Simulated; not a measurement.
Rock-salt VN (cubic form, which distorts at low temperature) was calculated with PBEsol (plane waves, PAW).

A relaxed, unreconstructed slab of the (100) face has 12 atoms, two equal faces of 8.295 Å² each and an energy of -19595.7047 eV. A bulk cell of 4 atoms with the same orientation and in-plane k mesh has -6532.2011 eV. Energies are extrapolated to zero smearing.

Settings: plane-wave cutoff 500 eV, 16×16×1 k mesh (along the axes of the cell as run), Fermi–Dirac smearing 0.05 eV, scalar-relativistic PAW data made under PBE.

Worked out: γ = (E_slab − N E_bulk per atom)/2A = [-19595.7047 − 12 × (-6532.2011/4)]/(2 × 8.295) = 0.0542 eV/Å². With 16.022 J/m² per eV/Å² this is 0.87 J/m², or 0.45 eV per surface cell and face.

Note: symmetry holds this phase in the static calculation, where it need not be a minimum.
